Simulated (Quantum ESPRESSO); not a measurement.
# Quick settings and what they miss: K (P-1, 2 atoms in the cell)

Self-consistent single point.

```
K
1.0
    4.41442     0.00000     0.00000
   -0.00150     4.41905     0.00000
   -2.14573    -2.18731     8.01012
K
2
Cartesian
 -0.01897   1.15129   5.99875
  2.28615   1.08046   2.01137
```

Computed with LDA (PZ), GBRV 1.5 ultrasoft (LDA) pseudopotentials (plane waves; Quantum ESPRESSO 7.5).

Base settings: ecutwfc = 40 Ry; ecutrho = 200 Ry; occupations = smearing; smearing = cold; degauss = 0.0073499 Ry; potentials = {K: k_lda_v1.4.uspp.F.UPF}; K_POINTS = automatic 6 6 4 0 0 0; conv_thr = 1e-09 Ry; mixing_beta = 0.5.

Tight run (finer mesh or higher cutoff; not a proven limit): ecutwfc: 40 Ry → 56 Ry; ecutrho: 200 Ry → 280 Ry; conv_thr: 1e-09 Ry → 7.3e-11 Ry; K_POINTS: automatic 6 6 4 0 0 0 → automatic 9 9 6 0 0 0. It gave Fermi level (on the code's own zero) 1.35 eV; pressure -0.48 GPa; largest force (vector length) 0.007 eV/Å.

Quick runs, as changes from the base:
- A: the base itself
- B: ecutwfc: 40 Ry → 25 Ry; pseudopotentials: {K: k_lda_v1.4.uspp.F.UPF} → {K: K.pbe-spn-kjpaw_psl.1.0.0.UPF}; K_POINTS: automatic 6 6 4 0 0 0 → automatic 2 2 2 0 0 0; input_dft: default → pbesol [PBEsol]
- C: ecutwfc: 40 Ry → 30 Ry; ecutrho: 200 Ry → 240 Ry; conv_thr: 1e-09 Ry → 7.3e-06 Ry; pseudopotentials: {K: k_lda_v1.4.uspp.F.UPF} → {K: K.pbe-spn-kjpaw_psl.1.0.0.UPF}; K_POINTS: automatic 6 6 4 0 0 0 → automatic 1 1 1 0 0 0; input_dft: default → pbesol [PBEsol]
- D: ecutwfc: 40 Ry → 32 Ry; ecutrho: 200 Ry → 160 Ry; smearing: cold → fd; degauss: 0.0073499 Ry → 0.036749 Ry; conv_thr: 1e-09 Ry → 7.3e-05 Ry; K_POINTS: automatic 6 6 4 0 0 0 → automatic 2 2 2 0 0 0
- E: ecutwfc: 40 Ry → 24 Ry; ecutrho: 200 Ry → 120 Ry; smearing: cold → fd; degauss: 0.0073499 Ry → 0.036749 Ry; K_POINTS: automatic 6 6 4 0 0 0 → automatic 3 3 3 0 0 0

Energies are extrapolated to zero smearing width, which holds to low order in the width alone (under cold and Methfessel-Paxton smearing the free energy itself is taken).

Dashes: energy of B, C, another energy zero.

† marks runs with another functional, U, potentials or spin treatment: their distance from the tight run is not a convergence error alone.

The count of work is k-points × plane waves × bands × iterations; it is no time. 

The starting cell comes from a database of computed structures (which also holds hypothetical and non-ambient phases and stackings), without a prior relaxation at this level.

```tsv
run	energy less tight (meV/atom)	pressure less tight (GPa)	largest miss in a force vector (eV/Å)	count of work / tight
A	34.5	-0.50	0.001	0.13
B†	–	-2.36	0.002	0.0042
C†	–	-1.43	0.014	0.00038
D	276.4	-0.74	0.042	0.0048
E	466.5	-0.58	0.001	0.0093
```

Among the runs at the tight run's level, the energy misses run from 34.5 to 466.5 meV/atom.

Left out of this page: 1 run of the series outside the window shown, repeating another row's setting, or not comparable.
